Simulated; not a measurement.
**Migration barriers: Sc vacancy in ScPd (Pm-3m), neutral cell**

Defect: Sc vacancy in ScPd (Pm-3m), neutral cell. The numbers are results of PBE, PAW (plane waves to 420 eV), not measurements.

36-site cell at the relaxed PBE lattice, a 2×2×3 k-point mesh shifted by half a step, smearing 0.10 eV, spin-restricted, no finite-size correction. Energies are static. Forms of the defect that were not tried may lie lower. The order of the sites in energy changes with the mesh.

Barriers: single points on a 3×3×4 k-point mesh shifted by half a step at the bands' geometries (they differ from the bands' own by up to 0.15 eV, and are uncertain by about as much).

```
Route                                                                              Start site over the lowest site run (eV)  Hop (Å)  Forward barrier (eV)  Backward barrier (eV)                                                                                   Neighbours at the start                                            Neighbours at the saddle                        Saddle order  Forward, on the band's own sampling (eV)
---------------------------------------------------------------------------------  ----------------------------------------  -------  --------------------  ---------------------  --------------------------------------------------------------------------------------------------------  ------------------------------------------------------------------  ----------------------------------  ----------------------------------------
Pd moves across to the other sublattice, leaving an antisite beside a new vacancy                                      0.00     3.04                  0.56                   0.45  Pd at 3.06, 2 Pd at 3.23, 2 Pd at 3.51; Sc at 2.72, 2 Sc at 2.82, Sc at 2.83, 2 Sc at 2.85, Sc at 2.91 Å  2 Pd at 2.84, Pd at 3.00, Pd at 3.50; 3 Sc at 2.78, 2 Sc at 3.51 Å  not checked, on a symmetry element                                      0.41
a nearby Sc atom hops onto the vacant site                                                                             0.00     2.90                  0.61                   0.61                                                    4 Pd at 2.85, 4 Pd at 2.90; 3 Sc at 3.32, Sc at 3.33 Å                                                      4 Pd at 2.69 Å  not checked, on a symmetry element                                      0.52
```

Paths come from CI-NEB runs.  A band can be held on a symmetry element, so unchecked saddle points there may be too high.
